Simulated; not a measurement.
# Os: response to strain

Start from Os in the hcp (Mg type) structure (space group P6_3/mmc, No. 194; relaxed with 0.1 eV smearing).

```yaml
crystal:
  lattice:
    - [2.72903, 0.00000, 0.00000]
    - [-1.36451, 2.36341, 0.00000]
    - [0.00000, 0.00000, 4.30906]
  atoms:
    - { symbol: Os, position: [0.66667, 0.33333, 0.75000] }
    - { symbol: Os, position: [0.33333, 0.66667, 0.25000] }
```

Cartesian axes are those of the cell as printed.

Strains are applied to the cell and any free atomic positions relax.

Computed with PBEsol, PAW, 420 eV (spin-orbit coupling left out).

Candidates:
(a) uniaxial strain ε_zz = −0.50 %
(b) uniaxial strain ε_zz = +3.00 %
(c) uniaxial strain ε_zz = −1.50 %

Notes on the quantities. energy relative to the base: free energy F.

Order them by energy relative to the base, highest first.

(b) uniaxial strain ε_zz = +3.00 % (+32 meV/atom), (c) uniaxial strain ε_zz = −1.50 % (+8.9 meV/atom), (a) uniaxial strain ε_zz = −0.50 % (+1.0 meV/atom)

Whether these cells are dynamically stable was not tested. The final runs are not spin-polarised.
